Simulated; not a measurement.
Surface: beta-cristobalite SiO2(111) with single silanols, 2x2 cell, lowest Si atoms H-capped and held; cell 10.3 x 10.3 Å at 60°; in-plane lattice constant set by hand; about 7 Å thick over the host's atoms, 24 atoms held. These are PBE-D3(BJ) (plane waves to 420 eV, PAW) values and carry that method's errors. Sampling: 1x1x1 k points. The slab states were run without spin polarisation. No spin-orbit coupling. Results hold for this slab, coverage and mesh. Energies are static: no zero-point or thermal part. Each state was relaxed from one prepared geometry.

One TMI a cell is brought to beta-cristobalite SiO2(111) with single silanols. Relaxed result near the molecule:

```csv
atom,x (Å),y (Å),z (Å)
O(17),6.635,9.738,7.510
O(28),11.170,5.145,7.465
O(29),5.996,5.251,7.478
O(41),8.598,5.605,7.237
O(48),4.784,8.817,9.195
H(49),5.491,8.417,9.736
O(50),7.681,4.126,9.202
H(51),7.174,3.362,9.521
O(52),12.928,4.095,9.190
H(53),12.343,4.506,9.854
O(54),10.150,8.703,9.249
H(55),9.282,8.396,9.552
In(a0),8.321,5.427,11.208
C(a1),7.188,4.060,12.478
H(a2),7.576,3.037,12.397
H(a3),7.264,4.366,13.530
H(a4),6.126,4.066,12.200
C(a5),7.287,7.258,10.541
H(a6),6.236,7.129,10.834
H(a7),7.671,8.174,11.010
H(a8),7.352,7.340,9.447
C(a9),10.479,5.211,10.940
H(a10),11.005,5.297,11.898
H(a11),10.616,4.198,10.538
H(a12),10.850,5.969,10.240
```

Question: What is the adsorption energy against the free TMI and the slab before, and how much of it is dispersion?

Answer: -0.89 eV (negative: bound); the D3 term gives -0.47 eV of it. Bonds to the surface: O(50)-In(a0) 2.48 Å.

Here TMI is trimethylindium. The cristobalite slab is an idealised model of a hydroxylated silica surface, not a relaxed bulk phase.
